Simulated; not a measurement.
Start of a relaxation of (PbTiO3)4/(LaScO3)4 cubic perovskite (001) superlattice on PbTiO3 (PbTiO3 and LaScO3 held in this type, which need not be the stable form; untilted, as the cell's symmetry holds it, where a distortion can lie lower):

```xyz
40
Lattice="3.9665 0.0000 0.0000 0.0000 3.9665 0.0000 0.0000 0.0000 32.4795" Properties=species:S:1:pos:R:3 pbc="T T T"
Pb     0.0000     0.0000     0.0000
O      1.9833     1.9833     0.0000
Ti     1.9833     1.9833     1.9833
O      1.9833     0.0000     1.9833
O      0.0000     1.9833     1.9833
Pb     0.0000     0.0000     3.9665
O      1.9833     1.9833     3.9665
Ti     1.9833     1.9833     5.9498
O      1.9833     0.0000     5.9498
O      0.0000     1.9833     5.9498
Pb     0.0000     0.0000     7.9330
O      1.9833     1.9833     7.9330
Ti     1.9833     1.9833     9.9163
O      1.9833     0.0000     9.9163
O      0.0000     1.9833     9.9163
Pb     0.0000     0.0000    11.8996
O      1.9833     1.9833    11.8996
Ti     1.9833     1.9833    13.8828
O      1.9833     0.0000    13.8828
O      0.0000     1.9833    13.8828
La     0.0000     0.0000    15.9128
O      1.9833     1.9833    15.9128
Sc     1.9833     1.9833    17.9895
O      1.9833     0.0000    17.9895
O      0.0000     1.9833    17.9895
La     0.0000     0.0000    20.0662
O      1.9833     1.9833    20.0662
Sc     1.9833     1.9833    22.1428
O      1.9833     0.0000    22.1428
O      0.0000     1.9833    22.1428
La     0.0000     0.0000    24.2195
O      1.9833     1.9833    24.2195
Sc     1.9833     1.9833    26.2962
O      1.9833     0.0000    26.2962
O      0.0000     1.9833    26.2962
La     0.0000     0.0000    28.3729
O      1.9833     1.9833    28.3729
Sc     1.9833     1.9833    30.4496
O      1.9833     0.0000    30.4496
O      0.0000     1.9833    30.4496
```

Method: PBE (plane waves to 420 eV, PAW). Scalar-relativistic, without spin–orbit coupling; the runs are not spin-polarised. Its k-point mesh 9×9×1, Fermi–Dirac width 0.05 eV.

Held fixed: cell quantities a, b, angles; free forces relaxed under 0.02 eV/Å.

Q: What does it relax into, and how much energy is released?

A: The energy falls by 3.599 eV, and the end has space group P4mm, which the start had and the run cannot lower.

```xyz
40
Lattice="3.9665 0.0000 0.0000 0.0000 3.9665 0.0000 0.0000 0.0000 35.2444" Properties=species:S:1:pos:R:3 pbc="T T T"
Pb     0.0000     0.0000     0.7963
O      1.9833     1.9833     0.4126
Ti     1.9833     1.9833     2.6111
O      1.9833     0.0000     2.4110
O      0.0000     1.9833     2.4110
Pb     0.0000     0.0000     4.8065
O      1.9833     1.9833     4.4488
Ti     1.9833     1.9833     6.7147
O      1.9833     0.0000     6.4842
O      0.0000     1.9833     6.4842
Pb     0.0000     0.0000     8.8769
O      1.9833     1.9833     8.5354
Ti     1.9833     1.9833    10.8011
O      1.9833     0.0000    10.5671
O      0.0000     1.9833    10.5671
Pb     0.0000     0.0000    12.9743
O      1.9833     1.9833    12.6197
Ti     1.9833     1.9833    14.8952
O      1.9833     0.0000    14.6940
O      0.0000     1.9833    14.6940
La     0.0000     0.0000    17.2953
O      1.9833     1.9833    16.6762
Sc     1.9833     1.9833    19.3085
O      1.9833     0.0000    18.6902
O      0.0000     1.9833    18.6902
La     0.0000     0.0000    22.1021
O      1.9833     1.9833    21.2664
Sc     1.9833     1.9833    24.0952
O      1.9833     0.0000    23.4837
O      0.0000     1.9833    23.4837
La     0.0000     0.0000    26.8873
O      1.9833     1.9833    26.0520
Sc     1.9833     1.9833    28.8811
O      1.9833     0.0000    28.2693
O      0.0000     1.9833    28.2693
La     0.0000     0.0000    31.6718
O      1.9833     1.9833    30.8377
Sc     1.9833     1.9833    33.6799
O      1.9833     0.0000    33.0510
O      0.0000     1.9833    33.0510
```
